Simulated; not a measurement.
The reference is GaSb in the zinc blende structure (space group F-43m, No. 216; a = 6.214 Å). Axes: x, y, z lie along the cube axes.

Level of theory: plane-wave PAW DFT at the PBE level (unnamed code 420 eV), no spin-orbit coupling, earlier PAW set.

Before the change:

The volume per atom is 29.99 Å³.

Now apply this change: biaxial strain −1.24 %, plane normal [110], relaxed out of plane (Cartesian); in-plane vectors clamped, the third vector and the atoms free.

Question: What happens to the volume per atom?

Answer: The volume per atom drops by 0.536 Å³ to 29.46 Å³.

Question: Estimate the effect on the energy relative to the base.

Answer: The energy grows by 2.9 meV/atom.

Stability against distortions was not tested. The final runs are not spin-polarised.
